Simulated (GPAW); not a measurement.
## Variants of one calculation on a (111) slab of Cd (cut from a parent of space group no. 194; 10 atoms in the cell)

```
Cd
1.0
    5.14113     0.00000     0.00000
   -2.57057     6.08899     0.00000
    0.00000     0.00000    16.45580
Cd
10
Cartesian
  2.54378   1.53536   5.00000
  0.83008   4.39899   5.71730
 -0.02678   1.17363   6.43460
  3.40064   4.03726   7.15190
  2.54378   0.81189   7.86920
  0.83008   3.67552   8.58650
 -0.02678   0.45015   9.30390
  3.40064   3.31378  10.02120
  2.54379   0.08842  10.73850
  0.83008   2.95205  11.45580
```

Base run A: PBE, GPAW PAW datasets PBE (gpaw-data 1.0.1) (GPAW), self-consistent single point.

Its settings: mode = pw; ecut = 600 eV; xc = PBE; kpts = 4 3 1; mesh shift (steps) = 0 0 0; occupations.name = methfessel-paxton; occupations.width = 0.136 eV; occupations.order = 0; nbands = -16; convergence.forces = 0.001 eV/Å; symmetry.symmorphic = false; symmetry.tolerance = 0.0005; maxiter = 100.

The starting cell comes from a database of computed structures (which also holds hypothetical and non-ambient phases and stackings), without a prior relaxation at this level. The slab is cut from that crystal, and its faces are unrelaxed. Its lattice was rescaled in the plane by a random factor within 2.5 % of one.

ΔF is the free energy per atom less that of run A. A dash stands where there is no value to compare (another energy zero or no entropy term, no result, no spin, no clean gap, or a mesh too coarse for one). Absolute energies have different zeros for different potentials, functionals, Hubbard and dispersion terms and are not compared across them.

Runs C sample the zone with one or two k-points, far too few for so small a cell.

Run A gave: largest force (eV/Å) 0.359; k-points 7.

Runs:
- B: occupations.width: 0.136 eV → 0.3 eV
- C: kpts: 4 3 1 → 2 1 1
- D: xc: PBE → revPBE; dispersion: default → d3bj_atm; potentials: GPAW PAW datasets revPBE (gpaw-data 1.0.1) [revPBE-D3(BJ)+ATM]
- E: kpts: 4 3 1 → 3 3 1
- F: vacuum of 8 angstrom (first run: 10 Å); pbc: True → (True, True, False); poissonsolver: default → dipolelayer xy
- G: convergence.forces: 0.001 eV/Å → default; convergence.energy: default → 8e-08 eV/electron; convergence.density: default → 1e-05 e/electron; convergence.eigenstates: default → 8e-12
- H: mode: pw → lcao; ecut: 600 eV → default; nbands: -16 → default; h: default → 0.18 Å; basis: default → dzp [PBE, LCAO dzp]
- I: mixer.beta: default → 0.01
- J: xc: PBE → optPBE-vdW (libvdwxc) [optPBE-vdW]
- K: mixer.beta: default → 0.05; mixer.weight: default → 1

Task: What does run J change against A?

Result: The largest force goes from 0.359 to 0.422 eV/Å.

Task: What does run D change against A?

Result: The largest force goes from 0.359 to 0.292 eV/Å.

```
run  ΔF (meV/atom)  largest force (eV/Å)  k-points
---  -------------  --------------------  --------
A             0.00                 0.359         7
B             -6.4                 0.367         7
C            107.8                 0.398         2
D                –                 0.292         7
E             16.0                 0.358         5
F             0.60                 0.359         7
G             0.00                 0.358         7
H            435.7                 0.333         7
I             0.00                 0.361         7
J                –                 0.422         7
K             0.00                 0.359         7
```
